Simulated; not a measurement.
**BeSe, pressure series**

The reference is BeSe in the zinc blende structure (space group F-43m, No. 216; a = 5.1776 Å).

Cell and atoms are relaxed at each pressure.

Computed with PBE, no spin-orbit coupling.

Notes on the quantities. hole mass: degenerate bands, along [100].

| case | hole mass | electron mass | lattice parameter a | smallest direct gap | band gap |
|---|---|---|---|---|---|
| base | 0.24, 0.48, 0.48 mₑ (at Γ) | 0.90 mₑ along k, 0.27 mₑ across (at X) | 5.178 Å | 4.22 eV | 2.67 eV |
| pressure −2 GPa | 0.23, 0.50, 0.50 mₑ (at Γ) | 0.91 mₑ along k, 0.28 mₑ across (at X) | 5.226 Å | 4.02 eV | 2.73 eV |
| pressure −1 GPa | 0.23, 0.49, 0.49 mₑ (at Γ) | 0.90 mₑ along k, 0.27 mₑ across (at X) | 5.201 Å | 4.12 eV | 2.70 eV |
| pressure 0.9 GPa | 0.24, 0.48, 0.48 mₑ (at Γ) | 0.89 mₑ along k, 0.27 mₑ across (at X) | 5.158 Å | 4.31 eV | 2.65 eV |
| pressure 2.1 GPa | 0.24, 0.47, 0.47 mₑ (at Γ) | 0.88 mₑ along k, 0.27 mₑ across (at X) | 5.132 Å | 4.42 eV | 2.62 eV |
| pressure 4.5 GPa | 0.24, 0.45, 0.45 mₑ (at Γ) | 0.87 mₑ along k, 0.26 mₑ across (at X) | 5.085 Å | 4.63 eV | 2.56 eV |
| pressure 9 GPa | 0.25, 0.43, 0.43 mₑ (at Γ) | not resolved along k, 0.25 mₑ across (at X) | 5.010 Å | 4.90 eV | 2.45 eV |
| pressure 15 GPa | 0.26, 0.40, 0.40 mₑ (at Γ) | 0.82 mₑ along k, 0.25 mₑ across (at X) | 4.926 Å | 4.96 eV | 2.32 eV |
| pressure 22.5 GPa | 0.26, 0.37, 0.37 mₑ (at Γ) | 0.80 mₑ along k, 0.24 mₑ across (at X) | 4.840 Å | 4.94 eV | 2.17 eV |
| pressure 30 GPa | 0.27, 0.35, 0.35 mₑ (at Γ) | 0.79 mₑ along k, 0.23 mₑ across (at X) | 4.768 Å | 4.90 eV | 2.03 eV |

Load acts through the strain it causes; cell and atoms are relaxed under it. Effective masses come from finite differences of ±0.01 Å⁻¹. Along k means along the line from Γ to the band edge. Whether these cells are dynamically stable was not tested. No other phases were tried under pressure.
